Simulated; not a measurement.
## A computed series for BaTiO3: alloy series

Take BaTiO₃ in the cubic perovskite structure (space group Pm-3m, No. 221; a = 3.994 Å) as the base.

The other end (x = 1) is BaZrO3 in the cubic perovskite structure (space group Pm-3m, No. 221): 14.87 Å³/atom, gap 3.73 eV.

Zr replaces a fraction x of Ti; each row is one arrangement (x, atoms in the cell, starting space group or random), fully relaxed. In arrangement A, Ti and Zr alternate in layers along c; in arrangement B, they form columns of one kind along c, in a checkerboard across it; in Fm-3m, they alternate in all three directions (rock-salt order).

Computed with DFT with r2SCAN, PAW potentials and a 500 eV plane-wave cutoff, scalar-relativistic without spin-orbit coupling.

Notes on the quantities. gap character: in this cell's own zone, which can be folded.

```csv
case,band gap,gap character,mixing energy,density
base,2.17 eV,–,–,6.08 g/cm³
"x(Zr) = 0.5, 10 atoms, P4/mmm (arrangement A)",2.22 eV,"indirect, M → Γ",+14 meV/atom,6.11 g/cm³
"x(Zr) = 0.5, 10 atoms, Fm-3m",[?],[?],-4 meV/atom,6.16 g/cm³
"x(Zr) = 0.5, 10 atoms, P4/mmm (arrangement B)",2.69 eV,"indirect, Z → Γ",+9 meV/atom,6.14 g/cm³
```

Task: Fill in the withheld entries from the trend.

Result: 
- x(Zr) = 0.5, 10 atoms, Fm-3m, band gap: 2.81 eV
- x(Zr) = 0.5, 10 atoms, Fm-3m, gap character: direct at Γ

These are small ordered cells, not random alloys; other orderings at the same x differ. Stability against distortions was not tested. All final runs are without spin polarisation. Many cubic perovskites are stable only at high temperature; tilts and polar distortions were not tested. This is not the structure that BaTiO3 has at room temperature and ambient pressure. Labels are those of the standard path for the cell's own space group.
